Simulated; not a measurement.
The reference is TiS2 in the CdI2 type structure (space group P-3m1, No. 164; a = 3.4104 Å, c = 5.7418 Å; layered, stacked along the Cartesian z axis).

Modification: full substitution Ti → Zr, then cell and atoms are relaxed.

Levels (PAW, earlier PAW set): r2SCAN+rVV10 (500 eV, no spin-orbit coupling); HSE06 (420 eV, spin-orbit coupling left out); HSE06+SOC (420 eV, noncollinear with spin-orbit coupling).

The substituted crystal, ZrS2, in one geometry, relaxed with r2SCAN+rVV10, under each level:

```tsv
level	band gap	lowest conduction level above the VBM at special points
r2SCAN+rVV10	1.16 eV	L 1.16 eV; M 1.34 eV; A 1.75 eV; Γ 1.79 eV
HSE06	1.67 eV	L 1.67 eV; M 1.83 eV; A 2.33 eV; Γ 2.37 eV
HSE06+SOC	1.66 eV	L 1.66 eV; M 1.83 eV; A 2.32 eV; Γ 2.36 eV
```

Single points use the geometry relaxed with r2SCAN+rVV10. The hybrid gap comes from the SCF mesh plus the semilocal run's edge points and a few special points and is an upper bound. Differences between runs with and without spin-orbit coupling are approximate. Stability against distortions was not tested. The runs without spin-orbit coupling are not spin-polarised.
